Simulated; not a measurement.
AlAs (zinc blende), cut as (110) film, 4 layers, bare; geometry relaxed with PBE. The relaxation kept the symmetry of its start, so a lower minimum of less symmetry isn't excluded. The in-plane lattice is held at the bulk value. The smallest surface cell admits no reconstruction. With PBE the gap on the k-mesh of the run is 1.19 eV. k-points: Γ-centred 5×7×1 mesh; occupations: Fermi-Dirac, 0.020 eV; spin polarisation not allowed. Spin-orbit coupling is left out.

Problem. What gap does HSE06 run with an electronic-structure code give on the same geometry and mesh?

Solution. 1.82 eV, wider by 0.63 eV.
